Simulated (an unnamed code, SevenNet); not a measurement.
# How the bulk modulus B0 of zinc-blende InN (metastable phase) moves with the method

No measured value is used here.

```tsv
level (code)	value (GPa)	cell (Å³/atom)
SevenNet-l3i5	126	16.18
LDA (unnamed code)	146	15.07
PBE (unnamed code)	…	16.09
PBE-D4 (unnamed code)	129	15.68
r²SCAN+SOC (unnamed code)	140	15.61
```

Fill in the missing entries.


- PBE (unnamed code), value (GPa): 122

Each level is taken at its own relaxed cell. Cutoffs differ between the levels. The unnamed code's density-functional and Hartree–Fock values are scalar-relativistic unless marked +SOC, with PAW data made under PBE.

Machine-learned potentials (SevenNet-l3i5) are trained on DFT data: a solid inside that data is no test of them.
